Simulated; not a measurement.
Worked example: self-consistent single point of CaS (Fm-3m, 2 atoms in the cell) in the unnamed code.

Method: LDA (PW92), PAW files made with PBE (plane waves; the unnamed code).

```
CaS
1.0
    0.00000     2.85237     2.85237
    2.85237     0.00000     2.85237
    2.85237     2.85237     0.00000
Ca S
1 1
Cartesian
  0.00000   0.00000   0.00000
  2.85237   2.85237   2.85237
```

Reference input (self-consistent single point, DFT, PBEsol, plane waves, PAW files made with PBE): kpoints.mp_grid.grid = 8 8 8; hamiltonian.xc = pbesol; hamiltonian.pseudopotentials = {kind: paw} (the program's default PAW files); scf.occupations.method = fixed. This run's input differs from it in these lines:

Unnamed-code input:
```diff
@@ -12,3 +12,3 @@
 hamiltonian:
-  xc: pbesol
+  xc: lda
   pseudopotentials: { paw: { folder: ./paw }, kind: paw }
```

Output (repeated stretches shortened):

```
SCF iter   1: F=—  HF=-2646.981185 eV  |F-HF|=—  |Δ(HF+E_count)|=         —  Δρ=3.46e-2  dr2=8.18e-1  ethr=3.10e-3  ⟨swp⟩=4.6  Hψ=2016  notcnv=0  defer=15
all-band conjugate gradients solve this SCF's bands
preconditioner: auto → none
SCF iter   2: F=—  HF=-2646.680605 eV  |F-HF|=—  |Δ(HF+E_count)|=   3.01e-1  Δρ=1.30e-2  dr2=1.14e-1  ethr=3.10e-3  ⟨swp⟩=3.3  Hψ=1015  notcnv=0  defer=32
SCF iter   3: F=—  HF=-2646.655405 eV  |F-HF|=—  |Δ(HF+E_count)|=   2.52e-2  Δρ=5.82e-3  dr2=1.32e-2  ethr=7.13e-4  ⟨swp⟩=2.3  Hψ=526  notcnv=0  defer=52
SCF iter   4: F=—  HF=-2646.654270 eV  |F-HF|=—  |Δ(HF+E_count)|=   1.14e-3  Δρ=2.15e-3  dr2=2.32e-3  ethr=8.25e-5  ⟨swp⟩=2.5  Hψ=461  notcnv=0  defer=52
SCF iter   5: F=—  HF=-2646.654043 eV  |F-HF|=—  |Δ(HF+E_count)|=   2.27e-4  Δρ=3.91e-4  dr2=7.56e-5  ethr=1.45e-5  ⟨swp⟩=3.7  Hψ=671  notcnv=0  defer=53
SCF iter   6: F=—  HF=-2646.654043 eV  |F-HF|=—  |Δ(HF+E_count)|=   2.30e-7  Δρ=3.67e-5  dr2=5.59e-7  ethr=4.72e-7  ⟨swp⟩=2.5  Hψ=598  notcnv=0  defer=51
SCF iter   7: F=-2646.654043 eV  HF=-2646.654043 eV  |F-HF|=2.05e-11  |Δ(HF+E_count)|=   8.53e-8  Δρ=1.75e-6  dr2=1.08e-9  ethr=6.25e-10  ⟨swp⟩=8.1  Hψ=2455  notcnv=0
SCF 1 converged in 7 iterations: F = -2646.654043 eV  dr2 = 1.08e-9
Free energy (F): -2646.654043 eV
Internal energy: -2646.654043 eV  (E = F + TS)
E sigma→0 (E₀):  -2646.654043 eV
Fermi energy:    5.700405 eV
--- Forces (eV/Å), atoms counted from 1 ---
  atom   1  Ca    -0.00000000     0.00000000    -0.00000000
  atom   2  S      0.00000000     0.00000000     0.00000000
--- Stress (GPa, compression-positive) ---
       -4.352197       0.000000       0.000000
        0.000000      -4.352197       0.000000
        0.000000       0.000000      -4.352197
  P = ⅓ Tr σ = -4.3522 GPa (-43.522 kbar)
  The stress holds the Pulay correction. Without it, at fixed plane waves, as pw.x and ABINIT print it: P = -4.3693 GPa
```

The run converged in 7 iterations. Against the reference run the pressure goes from -2.17 to -4.35 GPa and the gap on the mesh goes from 2.250 to 2.162 eV.

The starting cell comes from a database of computed structures (which also holds hypothetical and non-ambient phases and stackings), without a prior relaxation at this level. With a pressure of about -4 GPa the cell is away from its equilibrium volume at this level. The unnamed code's pressure includes its estimate of the finite-basis (Pulay) stress.
